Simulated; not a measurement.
Migration barriers: interstitial H in polar orthorhombic ZrO2 with all lengths changed by +1 %, charge state +1

Defect: interstitial H in polar orthorhombic ZrO2 with all lengths changed by +1 %, charge state +1. Calculation: PBE, PAW (plane waves to 420 eV).

96-site cell at the strained lattice (strain from the relaxed PBE one, atoms relaxed), the Γ point alone, smearing 0.01 eV, spin-restricted, no finite-size correction. Energies are static. The host's phase is taken as given; its stability against other phases was not computed. The charge state is imposed; whether it is stable for some Fermi level was not computed. Sites that were not tried may lie lower.

Barriers: single points on a 2×2×2 k-point mesh shifted by half a step at the bands' geometries.

```
Route                                        Start site over the lowest site run (eV)  Hop (Å)  Forward barrier (eV)  Backward barrier (eV)            Neighbours at the start                                   Neighbours at the saddle  Saddle order  Forward, on the band's own sampling (eV)
-------------------------------------------  ----------------------------------------  -------  --------------------  ---------------------  ---------------------------------  ---------------------------------------------------------  ------------  ----------------------------------------
one H atom jumps by itself                                                       0.00     1.37                  0.36                   0.21             O at 0.98, O at 2.00 Å                         O at 1.19, O at 1.26; Zr at 2.14 Å   not checked                                      0.37
several atoms move together, H the farthest                                      0.15     1.38                  0.55                   0.26  O at 1.00, O at 1.76, O at 2.13 Å                         O at 1.13, O at 1.36; Zr at 2.14 Å   not checked                                      0.55
one H atom jumps by itself                                                       0.00     2.13                  0.83                   0.68             O at 0.98, O at 2.00 Å  O at 1.00, O at 1.88, O at 1.93; Zr at 2.14, Zr at 2.19 Å   not checked                                      0.83
```

Paths come from CI-NEB runs. Of the routes that converged and passed our checks, the lowest saddle point lies 0.36 eV above the lowest of the sites run (one H atom jumps by itself); other sites, such as split forms, and other routes may lie lower. 

The whole set of runs took about 4 core-hours (a rough figure).
